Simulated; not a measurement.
wurtzite CdSe, (0001) cell, strained to CdSe +1.0% (held in plane at the lattice of CdSe strained by +1 %): strain +1.00 and +1.00 % in plane, -0.83 % along the normal after relaxing.

```xyz
4
Lattice="4.4266 0.0000 0.0000 -2.2133 3.8336 0.0000 0.0000 0.0000 7.0952" Properties=species:S:1:pos:R:3 pbc="T T T"
Cd     0.0000     2.5557    -0.0125
Se     0.0000     2.5557     2.6803
Cd     2.2133     1.2779     3.5351
Se     2.2133     1.2779     6.2279
```

Levels used, each named beside its values: PBE (plane waves to 420 eV, PAW); PBE with spin-orbit coupling (plane waves to 420 eV, PAW); HSE06 (plane waves to 420 eV, PAW); HSE06 with spin-orbit coupling (plane waves to 420 eV, PAW). Geometries and values that name no level are of the first. Values not marked SOC have no spin–orbit coupling; PBE gaps are too small against experiment. Its k-point mesh 9×9×5, Fermi–Dirac width 0.01 eV. HSE06 ran on meshes of its own (6×6×3); its edges and gaps are taken over the mesh and over extra points off it, mostly where PBE has its edges.

All levels ran on one geometry.

| level | mesh | gap (eV) | valence edge over the mean potential (eV) | conduction edge (eV) |
|---|---|---|---|---|
| PBE | 9×9×5 | 0.52 | 0.26 | 0.78 |
| HSE06 | 6×6×3 | ? | ? | ? |
| PBE+SOC | 9×9×5 | 0.41 | 0.38 | 0.78 |
| HSE06+SOC | 6×6×3 | ? | ? | ? |

Question: What belongs in the gaps?

Answer: 
- HSE06, gap (eV): 1.44
- HSE06, valence edge over the mean potential (eV): -0.31
- HSE06, conduction edge (eV): 1.13
- HSE06+SOC, gap (eV): 1.30
- HSE06+SOC, valence edge over the mean potential (eV): -0.18
- HSE06+SOC, conduction edge (eV): 1.13
